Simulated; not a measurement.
# Response to strain in GaCuSe2

The parent structure is GaCuSe₂ in the chalcopyrite structure (space group I-42d, No. 122; a = 5.5084 Å, c = 10.9615 Å). Axes: x, y, z lie along a, b, c of the conventional cell.

Strains are applied to the cell and any free atomic positions relax; under biaxial strain the out-of-plane vector relaxes too.

Level of theory: LDA, no SOC.

Notes on the quantities. pressure: mean of the normal stresses, compression positive; energy relative to the base: free energy F.

```json
[
 {"variant": "base", "pressure": "0.00 GPa", "volume per atom": "20.79 Å³", "band gap": "0.17 eV", "energy relative to the base": "0 meV/atom", "width of the top valence band": "1.11 eV"},
 {"variant": "biaxial strain +0.75 %, plane normal [001], relaxed out of plane", "pressure": "-0.45 GPa", "volume per atom": "20.91 Å³", "band gap": "0.13 eV", "energy relative to the base": "+0.7 meV/atom", "width of the top valence band": "1.13 eV"},
 {"variant": "biaxial strain +1.50 %, plane normal [001], relaxed out of plane", "pressure": "-0.88 GPa", "volume per atom": "21.02 Å³", "band gap": "0.09 eV", "energy relative to the base": "+2.6 meV/atom", "width of the top valence band": "1.15 eV"},
 {"variant": "biaxial strain +2.25 %, plane normal [001], relaxed out of plane", "pressure": "-1.29 GPa", "volume per atom": "21.13 Å³", "band gap": "0.06 eV", "energy relative to the base": "+5.8 meV/atom", "width of the top valence band": "1.17 eV"},
 {"variant": "biaxial strain +3.00 %, plane normal [001], relaxed out of plane", "pressure": "-1.7 GPa", "volume per atom": "21.24 Å³", "band gap": "zero", "energy relative to the base": "+10 meV/atom", "width of the top valence band": "–"}
]
```

Whether these cells are dynamically stable was not tested. All final runs are without spin polarisation. Gaps under 0.05 eV, about the width of the smearing, are given as zero. A zero or small gap of GaCuSe2 can be the functional's error rather than a property of the material.
